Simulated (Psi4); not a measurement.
Psi4 1.11, WB97X/def2-svp: W(NH)(NMe)(Cl)(NH2) (C[N]=[W](=[NH])([NH2])[Cl]), 12 atoms. The geometry is a generated start, not checked to be a minimum at this level.

```
Property                                             Result
--------------------------  -------------------------------
task                                                 energy
method                                                wb97x
basis                                              def2-svp
memory                                                 3 GB
maxiter                                                 100
keys of the molecule block                      symmetry c1
scf_type                                       df (default)
e_convergence                               1e-06 (default)
d_convergence                               1e-06 (default)
dft_radial_points                              75 (default)
dft_spherical_points                          302 (default)
effective core potentials   those of the basis set, past Kr
basis functions                                         136
grid points                                          258915
```

```xyz
12

W     -0.6679     0.5342     0.5586
N     -2.1714    -0.3709     0.2633
H     -2.9263    -0.9657    -0.0753
N      0.5795     0.2500    -0.6888
C      1.2457    -0.1891    -1.8589
H      1.7670    -1.1354    -1.6689
H      0.5279    -0.3504    -2.6765
H      1.9899     0.5474    -2.1901
Cl    -1.1270     2.7216     0.5982
N      0.1208    -0.1309     2.2668
H      1.0969    -0.3876     2.4374
H     -0.4351    -0.5231     3.0342
```

Charge 0 and multiplicity 1 are set for this test and not shown to be the ground state.

With the defaults (diis = true, scf_initial_accelerator = adiis, damping_percentage = 0, soscf = false, soscf_start_convergence = 0.01, diis_start = 1, diis_max_vecs = 10, guess = auto, which took SAD, level_shift = 0, level_shift_cutoff = 0.01) it converges in 12 SCF iterations. One run each on 2 threads, with these changes:
- diis_max_vecs = 6
- guess = huckel
- soscf = true, soscf_start_convergence = 0.001
- diis = false, scf_initial_accelerator = none, damping_percentage = 60
- level_shift = 0.5, level_shift_cutoff = 0.001
- damping_percentage = 20
- soscf = true, soscf_start_convergence = 0.1
- diis_start = 4
- soscf = true

Problem. Which runs fail or end elsewhere than the default run?

Solution. No convergence: diis = false, scf_initial_accelerator = none, damping_percentage = 60 (the run ends without SCF convergence in 100 iterations). The rest reach the solution of the defaults.

```json
[
 {"setting": "soscf = true, soscf_start_convergence = 0.1", "SCF iterations": "7", "JK calls": "28", "end": "same solution"},
 {"setting": "soscf = true", "SCF iterations": "7", "JK calls": "23", "end": "same solution"},
 {"setting": "soscf = true, soscf_start_convergence = 0.001", "SCF iterations": "8", "JK calls": "24", "end": "same solution"},
 {"setting": "the defaults", "SCF iterations": "12", "JK calls": "13", "end": "same solution"},
 {"setting": "level_shift = 0.5, level_shift_cutoff = 0.001", "SCF iterations": "12", "JK calls": "13", "end": "same solution"},
 {"setting": "diis_max_vecs = 6", "SCF iterations": "13", "JK calls": "14", "end": "same solution"},
 {"setting": "guess = huckel", "SCF iterations": "13", "JK calls": "46", "end": "same solution"},
 {"setting": "diis_start = 4", "SCF iterations": "17", "JK calls": "18", "end": "same solution"},
 {"setting": "damping_percentage = 20", "SCF iterations": "19", "JK calls": "20", "end": "same solution"},
 {"setting": "diis = false, scf_initial_accelerator = none, damping_percentage = 60", "SCF iterations": "100", "JK calls": "101", "end": "no convergence"}
]
```

An SOSCF iteration holds several JK calls; a Hückel guess adds calls on atoms. 1 further run of the study ended by our limits or in an error and is left out.
